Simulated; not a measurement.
Base system: Hf in the hcp (Mg type) structure (space group P6_3/mmc, No. 194; relaxed with 0.1 eV smearing).

```
Hf
1.0
    3.19829     0.00000     0.00000
   -1.59915     2.76980     0.00000
    0.00000     0.00000     5.04882
Hf
2
Cartesian
  1.59915   0.92327   3.78662
  0.00000   1.84653   1.26221
```

Cartesian axes are those of the cell as printed.

Level of theory: r2SCAN, PAW, cutoff 500 eV, without spin-orbit coupling.

Strains are applied to the cell and any free atomic positions relax.

One change was made to it. Results:

```json
[
 {"quantity": "energy relative to the base (free energy F)", "base": "0 meV/atom", "after": "+0.4 meV/atom"},
 {"quantity": "shortest interatomic distance", "base": "3.128 Å", "after": "3.117 Å"}
]
```

Q: Which of these changes matches the shifts?
(A) uniaxial strain ε_zz = −3.00 %
(B) uniaxial strain ε_zz = −0.50 %
(C) uniaxial strain ε_zz = −1.00 %
(D) uniaxial strain ε_zz = −1.50 %
(E) uniaxial strain ε_zz = −2.50 %

A: B, uniaxial strain ε_zz = −0.50 %. For comparison, the shortest interatomic distance in the other runs: uniaxial strain ε_zz = −1.00 % gives 3.107 Å; uniaxial strain ε_zz = −2.50 % gives 3.077 Å; uniaxial strain ε_zz = −3.00 % gives 3.067 Å; uniaxial strain ε_zz = −1.50 % gives 3.097 Å.

Whether these cells are dynamically stable was not tested. All final runs are without spin polarisation.
